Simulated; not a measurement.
WSi2 (C11b type), cell Si36W18, with the crystal as the starting point, held near 4 GPa [in the run: it stayed crystalline; mean temperature 281 K (target 300 K); under uneven stress (diagonal components 0.7 GPa apart)]; MD at a mean temperature of 281 K and a mean pressure of 4.0 GPa, 2.6 ps sampled (in preparation the cell's angles were held), k-points: 2x2x2 mesh shifted by half a step, no spin polarisation or spin-orbit coupling.

Prepared at the same level. On the run's last frame a denser k-mesh moved the forces by 0.053 eV/Å rms, the static pressure by 0.09 GPa and the free energy by 2 meV/atom, which is about how far such values are converged. Warnings of the run: stress scf threshold loose, symmetry auto disabled.

Task: What Si-Si-W angle; volume per atom; density; Si-Si-Si angle; coordination of Si (bonds up to Si-Si 2.94, Si-W 3.30 Å) does PBE run with an electronic-structure code give?

Result: 
| Quantity | Value |
|---|---|
| Si-Si-W angle | mean 98°, spread 44°, most frequent near 62° |
| volume per atom | 13.5 Å³ |
| density | 9.83 g/cm³ |
| Si-Si-Si angle | mean 102°, spread 22°, most frequent near 118° |
| coordination of Si (bonds up to Si-Si 2.94, Si-W 3.30 Å) | 10.00 (10-fold 100 %) |
